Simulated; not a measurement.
# KMgF3: energy against strain

KMgF3 (cubic perovskite, Pm-3m, 13.327 Å³/atom at rest) under an equal strain ε in the (111) plane with the normal axis free, as in a coherent film. PBE in a plane-wave DFT program (PAW, default set), 420 eV, 8×8×8 Γ-centred mesh, Fermi-Dirac smearing 0.05 eV; ions are relaxed within the symmetry of each cell.

Here s stands for strain and y for E less E0.

| strain (%) | E less E0 (meV/atom) |
|---|---|
| -2.50 | ? |
| -1.00 | 1.23 |
| -0.50 | 0.31 |
| 0.00 | 0.00 |
| 0.50 | 0.29 |
| 1.00 | 1.12 |

The 5 complete rows are fitted with a parabola, y against s. Least squares gives y = 0.004 - 0.0480·s + 1.1714·s². Residuals (row less fit): 0.007, -0.011, -0.004, 0.017, -0.007; standard error 0.016 (degrees of freedom: 2). Twice the quadratic coefficient over the volume, 2 × 1.1714 meV × 10⁴ × 0.1602 / 13.327 Å³, is twice the biaxial elastic modulus of this plane = 282 ± 4 GPa.

Question: What does the fit predict for y at s = -2.50, and how far is the calculated value from it?

Answer: y = 0.004 - 0.0480 × (-2.5) + 1.1714 × (-2.5)² = 7.445 meV/atom. The calculation gives 7.68 meV/atom, 0.235 meV/atom above the prediction (3.1 % of the range of y in the table). The row lies outside the fitted rows, so this is an extrapolation. From the scatter of the fitted rows alone, a prediction at this place has a standard error of 0.104 meV/atom, so the miss is 2.3 times that.

One order more, fitted to all 11 runs of the series, follows each within 0.03, so the miss is the next term of a smooth law. The primitive cell can neither tilt nor turn polar against its symmetry, as such crystals can under strain. Rows are the converged runs of the series near zero and its far end; series whose fitted rows scatter by over a few per cent of the range, as at a crossing or softening among them, aren't shown in this form. Most that stay on the fit to the last digits aren't either.
